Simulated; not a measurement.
## SiS2, pressure series

Base system: SiS$_{2}$ (space group I-42d, No. 122; a = 5.652 Å, c = 8.719 Å).

Cell and atoms are relaxed at each pressure.

All numbers come from DFT with PBE, PAW potentials and a 420 eV plane-wave cutoff, no spin-orbit coupling, earlier PAW set.

| P (GPa) | V (Å³/atom) |
|---|---|
| -2.00 | 25.780 |
| -1.00 | 24.324 |
| 0.31 | 22.931 |
| 0.69 | 22.571 |
| 1.51 | 21.929 |
| 3.00 | 20.934 |
| 5.00 | 19.872 |
| 7.50 | 18.849 |
| 10.00 | 18.080 |

Problem. Fit a third-order Birch–Murnaghan equation of state.

Solution. Least squares on P(V) = (3B₀/2)[(V₀/V)^(7/3) − (V₀/V)^(5/3)]·[1 + (3/4)(B₀′ − 4)((V₀/V)^(2/3) − 1)] gives V₀ = 23.20 Å³/atom, B₀ = 23 GPa and B₀′ = 4.3.

Load acts through the strain it causes; cell and atoms are relaxed under it. No phonon test of stability was made. No other phases were tried under pressure.
